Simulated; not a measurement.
## CdI2, pressure series

Start from CdI$_{2}$ in the CdI2 type structure (space group P-3m1, No. 164; a = 4.242 Å, c = 6.822 Å; layered, stacked along the Cartesian z axis).

Cell and atoms are relaxed at each pressure.

Calculations: PBE-D3(BJ)/PAW, no spin-orbit coupling.

```tsv
P (GPa)	V (Å³/atom)
0.30	34.861
0.70	34.197
1.50	33.136
3.00	31.651
5.00	30.197
7.50	28.817
10.00	27.721
```

**Question.** Fit a third-order Birch–Murnaghan equation of state.

**Answer.** Least squares on P(V) = (3B₀/2)[(V₀/V)^(7/3) − (V₀/V)^(5/3)]·[1 + (3/4)(B₀′ − 4)((V₀/V)^(2/3) − 1)] gives V₀ = 35.34 Å³/atom, B₀ = 19 GPa and B₀′ = 6.4.

Load acts through the strain it causes; cell and atoms are relaxed under it. Stability against distortions was not tested. Competing high-pressure phases were not computed.
